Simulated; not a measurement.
CsCl-type CuZn, treated with PBE (PAW).

Run with plane-wave cutoff 520 eV, 22×22×22 k mesh, Fermi–Dirac smearing of a width set by the program, no spin polarisation, scalar-relativistic PAW data made under PBE.

Cell (relaxed at this level):

CuZn is modelled in the cubic space group Pm-3m (No. 221), the CsCl type structure, Pearson symbol cP2. Cell: a = b = c = 2.964 Å, α = β = γ = 90.00°. Zn on 1b sees 8 Cu at 2.567 Å and 6 Zn at 2.964 Å. Cu on 1a sees 8 Zn at 2.567 Å and 6 Cu at 2.964 Å. (Neighbours: up to the widest gap in distance over summed covalent radii, below 1.35, at either atom.)

Give the computed Young modulus, elastic constant C44, elastic constant C12, polycrystal shear modulus (Hill average), Poisson ratio and elastic constant C11.


- Young modulus: 95.1 GPa
- elastic constant C44: 82.3 GPa
- elastic constant C12: 109 GPa
- polycrystal shear modulus (Hill average): 34.9 GPa
- Poisson ratio: 0.362
- elastic constant C11: 125 GPa

Elastic constants are with the ions relaxed.

Static lattice: no zero-point or thermal effects.

Computing time: very roughly 7 core-minutes.
